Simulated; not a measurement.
Functionals compared on the (110) surface of rock-salt NbC in its 1x1 cell (cut with top plane C + Nb, bottom plane C + Nb), outermost plane spacing 1.59 Å in the ideal cut, in the program (plane waves, PAW). The structure was relaxed with PBE; the other rows are single points on it, each with its references at the same level. Cutoff 420 eV.

Model: 14-atom slab, C7Nb7, 9.5 Å thick at the start (thin: gaps and levels are the slab's own), 12x9x1 mesh, Fermi-Dirac 0.1 eV, dipole correction, all atoms relaxed; symmetry of the start imposed; no spin, no spin-orbit, no U. These notes are the PBE run's.

```tsv
functional	surface energy (J/m²)	work function of the top face (eV)	rough cost of the single point
PBE	2.98	3.89	–
LDA	3.51	4.25	roughly 50 core-seconds
PBEsol	…	…	about 50 core-seconds (a rough figure)
RPBE	2.74	3.72	about 40 core-seconds (a rough figure)
```

Question: Some entries are withheld; supply them.

Answer: 
- PBEsol, surface energy (J/m²): 3.33
- PBEsol, work function of the top face (eV): 3.98

The program is a quantum-chemistry and plane-wave code.
